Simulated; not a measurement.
Cubic perovskite TlCdF3, treated with r²SCAN (plane waves, PAW).

Numerical settings: plane-wave cutoff 560 eV, 8×8×8 k mesh, Fermi–Dirac smearing 0.01 eV, scalar-relativistic PAW data made under PBE.

A third-order Birch–Murnaghan fit to the energies gives V0 = 17.138 Å³/atom, B0 = 69.7 GPa, B′ = 4.9.

```
V (Å³/atom)  P (GPa)
-----------  -------
16.110             ?
16.453          3.14
16.796             ?
17.138          0.00
17.481         -1.32
17.824         -2.49
18.167         -3.52
```

### Question
Estimate the withheld pressures from this fit; the answers are the runs' own values.

### Answer

- 16.110, P (GPa): 5.01
- 16.796, P (GPa): 1.48

The formula P = (3/2) B0 (x^(7/3) − x^(5/3)) [1 + (3/4)(B′ − 4)(x^(2/3) − 1)] with x = V0/V meets the computed pressures within 0.01 GPa when these rounded values are put in.

Measured, for comparison: equilibrium volume per atom 17.04 Å³/atom (temperature not stated, not corrected to a static lattice, from a published cell, temperature and pressure not stated; as tabulated in Moreira and Dias (2007), arXiv:cond-mat/0703451). Computed less measured: equilibrium volume per atom +0.6 %.

Note: the relaxation could not lower the start's symmetry, so the cell can be a saddle point above a distorted one.

Spin–orbit coupling is not included; it can shift volumes and moduli of such heavy elements.

The program is a code for electronic structure.
